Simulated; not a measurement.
Ta: biaxial strain +2.00 %, plane normal [001], relaxed out of plane

Base system: Ta in the bcc (W type) structure (space group Im-3m, No. 229; a = 3.3205 Å; relaxed with 0.1 eV smearing). Axes: x, y, z lie along the cube axes.

Modification: biaxial strain +2.00 %, plane normal [001], relaxed out of plane (Cartesian); in-plane vectors clamped, the third vector and the atoms free.

The values are results of PBE (PAW, no spin-orbit coupling), not measurements. Settings: 28×28×28 k-points, 0.1 eV Fermi–Dirac smearing.

The energy grows by 9.7 meV/atom and the pressure (mean of the normal stresses, compression positive) goes from zero to -2.7 GPa. The band gap is still zero and the out-of-plane strain amounts to -2.40 %. The ratio −ε⊥/ε∥ comes out as 1.20.

Final structure (turned so that z lies along the plane normal):

```yaml
crystal:
  lattice:
    - [3.38686, 0.00000, 0.00000]
    - [0.00000, 3.38686, 0.00000]
    - [1.69343, -1.69343, 1.62034]
  atoms:
    - { symbol: Ta, position: [0.00000, 0.00000, 0.00000] }
```

Cost of the whole job for the changed cell (relaxation, final SCF and bands): about 70 core-seconds (a rough figure).

Stability against distortions was not tested. The final runs are not spin-polarised.
